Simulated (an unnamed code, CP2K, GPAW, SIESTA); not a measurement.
Code comparison for a sheet of PtSe₂ (3 atoms in the cell)

Band-structure calculation.

```
PtSe2
1.0
    3.61926     0.00000     0.00000
   -1.80963     3.13437     0.00000
    0.00000     0.00000    16.98204
Pt Se
1 2
Cartesian
  0.00000   0.00000   8.49102
  0.00000   2.08958   9.98204
  1.80963   1.04479   7.00000
```

Shared settings, as the unnamed code writes them: kpoints.mp_grid.grid = 9 9 1; scf.occupations.method = gaussian; scf.occupations.width = 0.01 Ry. Potentials and cutoffs stand in the table.

| code | model | gap along the path (eV) | smallest direct gap (eV) | cutoff |
|---|---|---|---|---|
| GPAW | PBE, GPAW PAW datasets PBE (gpaw-data 1.0.1) | 0.79 | 1.08 | 550 eV |
| CP2K | PBE, GPW, DZVP-MOLOPT-SR-GTH basis, GTH-PBE potentials (GTH_POTENTIALS) | 0.88 | 1.17 | grid 500 Ry |
| SIESTA | GGA PBE, numerical atomic orbitals DZP, PseudoDojo PBE standard norm-conserving potentials (rewritten from UPF to PSML) | 0.88 | 1.19 | grid 300 Ry |
| unnamed code | PBE, default PAW files | 0.83 | 1.12 | default |

On the unnamed code's run: spin-orbit coupling is off.

The spread over the programs that give each value: gap along the path within 0.09 eV; smallest direct gap within 0.11 eV.

CP2K and SIESTA use small atom-centred bases, whose incompleteness enters pressures, forces and empty levels differently from a plane-wave cutoff.

The starting cell was generated: these elements placed on a structure prototype, without a prior relaxation; it need not be a known phase or ordering of this composition. Its lattice was rescaled in the plane by a random factor within 2.5 % of one.

Left out of this page: Quantum ESPRESSO and Elk (not drawn, or without a comparable value); FLEUR (with a known weakness of the program).

Keys are those of the unnamed code.
